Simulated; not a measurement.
Consider the surface energy of the Zr(0001) slab, the mean of its two faces. Reaction: 4 Zr (hcp) → cell A.

Cell A: a slab of Zr (hcp, P6₃/mmc) cut along (0001), 4 atoms, hexagonal cell of 3.23 Å (9.0 Å²), symmetry P-3m1, 7.6 Å thick under 16 Å of vacuum, in-plane vectors held at the crystal's; planes from bottom to top: Zr × 4; all atoms within 0.5 Å of the crystal's sites, so no reconstruction; spin state with PBE: run without spin, k-point mesh 16×16×1.
```
CELL_PARAMETERS angstrom
      3.23061     0.00000     0.00000
      1.61530     2.79779     0.00000
      0.00000     0.00000    23.76673
ATOMIC_POSITIONS crystal
  Zr 0.33333 0.33333 0.34099
  Zr 0.66667 0.66667 0.44341
  Zr 0.33333 0.33333 0.55659
  Zr 0.66667 0.66667 0.65901
```

Reference: Zr (hcp, P6₃/mmc), 2 atoms in the cell, a perfect crystal on lattice vectors that match the other cells', k-point mesh 16×16×9 on the run's own vectors.

All numbers come from an electronic-structure code, plane waves with PAW, the program's default PAW set, cutoff 420 eV, 500 eV for r2SCAN. The structures are at rest with PBE, within the held lattices; other levels are single points on them. Neutral cells; Fermi-Dirac smearing of at most 0.10 eV in the solids, energies taken to zero width. The lattices are those relaxed with PBE, so at other levels the solids can be strained, which adds to the spread. A dispersion term (D3(BJ), or D4 for r2SCAN) was computed beside these levels and is taken off wherever the name lacks it. Nuclei at rest; no vibrational terms. No correction for cell size.

Problem. Give the value at the level r2SCAN.

Solution. 1.78 J/m², for 4 Zr (hcp) → cell A.

Problem. What do PBE+D3(BJ) and r2SCAN+D4 give, and how wide is the spread of these two and r2SCAN?

Solution. 
```tsv
Functional	value (J/m²)	less r2SCAN
PBE+D3(BJ)	2.07	0.29
r2SCAN+D4	1.84	0.06
```

These three levels span 0.29 J/m², from r2SCAN (1.78) to PBE+D3(BJ) (2.07).
